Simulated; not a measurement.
A structure of Si 3C slid on a glide plane off equilibrium:

```yaml
crystal:
  lattice:
    - [3.86787, 0.00000, 0.00000]
    - [-1.93394, 3.34968, 0.00000]
    - [0.38679, 0.00000, 18.94864]
  atoms:
    - { symbol: Si, position: [0.00000, 0.00000, 0.00000] }
    - { symbol: Si, position: [0.98750, 0.00000, 0.12500] }
    - { symbol: Si, position: [0.31667, 0.66667, 0.16667] }
    - { symbol: Si, position: [0.30417, 0.66667, 0.29167] }
    - { symbol: Si, position: [0.63333, 0.33333, 0.33333] }
    - { symbol: Si, position: [0.62083, 0.33333, 0.45833] }
    - { symbol: Si, position: [0.95000, 0.00000, 0.50000] }
    - { symbol: Si, position: [0.93750, 0.00000, 0.62500] }
    - { symbol: Si, position: [0.26667, 0.66667, 0.66667] }
    - { symbol: Si, position: [0.25417, 0.66667, 0.79167] }
    - { symbol: Si, position: [0.58333, 0.33333, 0.83333] }
    - { symbol: Si, position: [0.57083, 0.33333, 0.95833] }
```

All values below come from PBE (plane waves to 420 eV, PAW). No spin–orbit coupling. Its k-point mesh 9×9×2, Fermi–Dirac width 0.01 eV.

What forces act on the atoms (eV/Å, in the order given)?


```tsv
atom	Fx	Fy	Fz
Si1	-4.581	-1.971	1.369
Si2	-0.049	0.007	-0.012
Si3	0.030	-0.008	-0.015
Si4	-0.004	0.000	0.000
Si5	0.002	0.000	-0.003
Si6	-0.001	0.000	0.002
Si7	0.001	0.000	-0.002
Si8	-0.002	0.000	0.003
Si9	0.004	0.000	0.000
Si10	-0.030	0.008	0.015
Si11	0.049	-0.007	0.012
Si12	4.581	1.971	-1.369
```
